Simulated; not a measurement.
A computed series for NaBr: response to strain

Base system: NaBr in the rock salt structure (space group Fm-3m, No. 225; a = 6.0360 Å). Axes: x, y, z lie along the cube axes.

Strains are applied to the cell and any free atomic positions relax; under biaxial strain the out-of-plane vector relaxes too.

Levels (PAW): PBE (420 eV, without spin-orbit coupling); r2SCAN (500 eV, spin-orbit coupling left out).

The base cell above is that of PBE; each level relaxes its own structures.

Notes on the quantities. energy relative to the base: free energy F.

```tsv
case	energy relative to the base, PBE	energy relative to the base, r2SCAN
biaxial strain −4.38 %, plane normal [001], relaxed out of plane	+17 meV/atom	+20 meV/atom
biaxial strain +0.61 %, plane normal [001], relaxed out of plane	+0.3 meV/atom	+0.3 meV/atom
biaxial strain +2.76 %, plane normal [001], relaxed out of plane	+5.0 meV/atom	+5.9 meV/atom
biaxial strain +4.73 %, plane normal [001], relaxed out of plane	+13 meV/atom	+16 meV/atom
biaxial strain +1.59 %, plane normal [110], relaxed out of plane	+1.6 meV/atom	+1.7 meV/atom
biaxial strain +3.71 %, plane normal [111], relaxed out of plane	+7.6 meV/atom	+8.2 meV/atom
isotropic strain +2.44 %	+8.2 meV/atom	…
isotropic strain +4.97 %	+31 meV/atom	…
uniaxial strain ε_xx = +1.05 %	+0.3 meV/atom	…
uniaxial strain ε_xx = +2.88 %	+2.4 meV/atom	…
uniaxial strain ε_yy = −3.73 %	+5.4 meV/atom	…
tensor shear ε_xz = −3.73 %	+4.6 meV/atom	…
```

### Question
What belongs in the blanks?

### Answer

- isotropic strain +2.44 %, energy relative to the base, r2SCAN: +9.0 meV/atom
- isotropic strain +4.97 %, energy relative to the base, r2SCAN: +34 meV/atom
- uniaxial strain ε_xx = +1.05 %, energy relative to the base, r2SCAN: +0.4 meV/atom
- uniaxial strain ε_xx = +2.88 %, energy relative to the base, r2SCAN: +2.8 meV/atom
- uniaxial strain ε_yy = −3.73 %, energy relative to the base, r2SCAN: +6.4 meV/atom
- tensor shear ε_xz = −3.73 %, energy relative to the base, r2SCAN: +5.0 meV/atom

The two levels differ by at most about 3.1 meV/atom. Near ties aside, they put the cases in the same order.

A biaxial case was relaxed in a doubled cell and then solved in the primitive one. Whether these cells are dynamically stable was not tested.
